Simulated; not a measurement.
A run: CdGa2Se4 with a change (uniaxial strain ε_xx = +1.50 %); PBEsol, no spin-orbit coupling.

Input:

Input:
```yaml
crystal:
  lattice:
    - [-2.906080546, 2.8631335429, 5.3904913956]
    - [2.906080546, -2.8631335429, 5.3904913956]
    - [2.906080546, 2.8631335429, -5.3904913956]
  atoms:
    - { symbol: Se, position: [0.3953862502, 0.4168642537, 0.5325329268] }
    - { symbol: Se, position: [0.5831357463, 0.1156686731, 0.9785219964] }
    - { symbol: Se, position: [0.8843313269, 0.8628533233, 0.4674670732] }
    - { symbol: Se, position: [0.1371466767, 0.6046137498, 0.0214780036] }
    - { symbol: Ga, position: [0.75, 0.25, 0.5] }
    - { symbol: Ga, position: [0.5, 0.5, 0] }
    - { symbol: Cd, position: [0, 0, 0] }
basis: { ecutwfc: 420, ecutrho_ratio: 4, xc_grid: 2, fft_grid_basis: typed }
kpoints: { mp_grid: { grid: [8, 8, 8] } }
hamiltonian:
  xc: pbesol
  dispersion: none
  pseudopotentials: { kind: paw }
scf: { occupations: { method: fermi_dirac, width: 0.05 }, convergence: { dr2_threshold: 0.0000000007 } }
relax: { f_tol: 0.005, max_steps: 50 }
output: { forces: true, stress: true }
checkpoint: { write: state.ck, write_every: 1000 }
```

Output (explanatory and most iteration lines left out):

```
Relaxation: its limit of steps is 50 (relax.max_steps)
Pseudopotential: Se, paw, valence charge 16
Pseudopotential: Ga, paw, valence charge 13
Pseudopotential: Cd, paw, valence charge 20
Crystal: 7 atoms, lattice volume = 179.406 Å³
Basis set: ecut = 420 eV, 3519 PW (Γ), exchange–correlation on 96×96×96 points (8 copies of the dense FFT grid, shifted against one another)
Bands: 66, of which v1, the nominal top of the filled ones, is band 55 counted from 1 (54 counted from 0)
Symmetry: 2 space group operations
Space group: C2 (ITA 5), of the structure as read, at distance tolerance 5.6e-5 Å
k-points: 150 of 512 (time reversal used)
Functional: x = pbesol(κ = 0.804, μ = 0.12345679012345678), c = pbesol(β = 0.046)
SCF iter   1: F=—  HF=-37371.425194 eV  |F-HF|=—  |Δ(HF+E_count)|=         —  Δρ=3.29e-3  dr2=2.25e-2  ethr=1.77e-3  ⟨swp⟩=6.0  Hψ=33903  notcnv=0  defer=12
SCF iter   2: F=—  HF=-37371.420325 eV  |F-HF|=—  |Δ(HF+E_count)|=   4.87e-3  Δρ=1.28e-3  dr2=3.79e-3  ethr=2.04e-5  ⟨swp⟩=3.0  Hψ=19730  notcnv=0  defer=193
SCF 1 converged in 10 iterations: F = -37371.420150 eV  dr2 = 1.35e-10
relax step   1: F+E_penalty+E_count = -37371.42015003 eV  Δ(F+E_penalty+E_count) = +0.000e0 eV  max|allowed force component| = 1.121e-1 eV/Å  Δτ_max = 0.0000 Å  (10 SCF iters, accepted)
Crystal: 7 atoms, lattice volume = 179.406 Å³
SCF iter   1: F=—  HF=-37371.425380 eV  |F-HF|=—  |Δ(HF+E_count)|=         —  Δρ=1.83e-3  dr2=4.85e-3  ethr=4.50e-6  ⟨swp⟩=2.0  Hψ=26146  notcnv=0  defer=699
SCF iter   2: F=—  HF=-37371.423890 eV  |F-HF|=—  |Δ(HF+E_count)|=   1.49e-3  Δρ=8.30e-4  dr2=8.31e-4  ethr=4.41e-6  ⟨swp⟩=2.0  Hψ=10824  notcnv=0  defer=699
SCF 2 converged in 9 iterations: F = -37371.423676 eV  dr2 = 2.43e-10
relax step   2: F+E_penalty+E_count = -37371.42367601 eV  Δ(F+E_penalty+E_count) = -3.526e-3 eV  max|allowed force component| = 4.714e-2 eV/Å  Δτ_max = 0.0246 Å  (9 SCF iters, accepted)
Crystal: 7 atoms, lattice volume = 179.406 Å³
SCF iter   1: F=—  HF=-37371.424234 eV  |F-HF|=—  |Δ(HF+E_count)|=         —  Δρ=4.59e-4  dr2=2.36e-4  ethr=2.69e-6  ⟨swp⟩=2.1  Hψ=16733  notcnv=0  defer=699
SCF iter   2: F=—  HF=-37371.424162 eV  |F-HF|=—  |Δ(HF+E_count)|=   7.21e-5  Δρ=2.15e-4  dr2=4.61e-5  ethr=2.14e-7  ⟨swp⟩=2.0  Hψ=12575  notcnv=0  defer=699
SCF 3 converged in 8 iterations: F = -37371.424140 eV  dr2 = 1.25e-10
relax step   3: F+E_penalty+E_count = -37371.42414001 eV  Δ(F+E_penalty+E_count) = -4.640e-4 eV  max|allowed force component| = 2.725e-3 eV/Å  Δτ_max = 0.0069 Å  (8 SCF iters, accepted)
SCF converged after 8 iterations
Free energy (F): -37371.424140 eV
Internal energy: -37371.424140 eV  (E = F + TS)
E sigma→0 (E₀):  -37371.424140 eV
Entropy (-TS):   -0.000000 eV (-0.000 meV/atom)
Fermi energy:    7.415551 eV
--- Forces (eV/Å), atoms counted from 1 ---
  atom   1  Se     0.00224134    -0.00243610     0.00146159
  atom   2  Se     0.00064929    -0.00060396     0.00092896
  atom   3  Se    -0.00224134     0.00243610     0.00146159
  atom   4  Se    -0.00064929     0.00060396     0.00092896
  atom   5  Ga     0.00000000     0.00000000    -0.00227450
  atom   6  Ga     0.00000000     0.00000000     0.00021992
  atom   7  Cd     0.00000000     0.00000000    -0.00272482
--- Stress (GPa, compression-positive) ---
       -0.773613      -0.008491       0.000000
       -0.008491      -0.324205       0.000000
        0.000000       0.000000      -0.422928
  P = ⅓ Tr σ = -0.5069 GPa (-5.069 kbar)
--- Relaxed structure (3 steps of the walk, 3 accepted, 0 SCFs on fresh bases) ---
  atoms:
    - { symbol: Se, position: [0.39596374094117565, 0.4136207614539102, 0.5310211068151647] }
    - { symbol: Se, position: [0.5850393903484378, 0.11963990350476461, 0.9829350706537138] }
    - { symbol: Se, position: [0.8825996546387457, 0.864942634126011, 0.4689788931848353] }
    - { symbol: Se, position: [0.13670483285105098, 0.602104319694724, 0.0170649293462862] }
    - { symbol: Ga, position: [0.7498288129995903, 0.24982881299959023, 0.5] }
    - { symbol: Ga, position: [0.5007114028577615, 0.5007114028577615, 5.689944963505394e-19] }
    - { symbol: Cd, position: [-0.0008478346367617323, -0.000847834636761788, -4.0572511459910195e-21] }
```

Stability against distortions was not tested. The cell was made from CdGa$_{2}$Se$_{4}$ (space group I-4, No. 82) by this change: uniaxial strain ε_xx = +1.50 %.
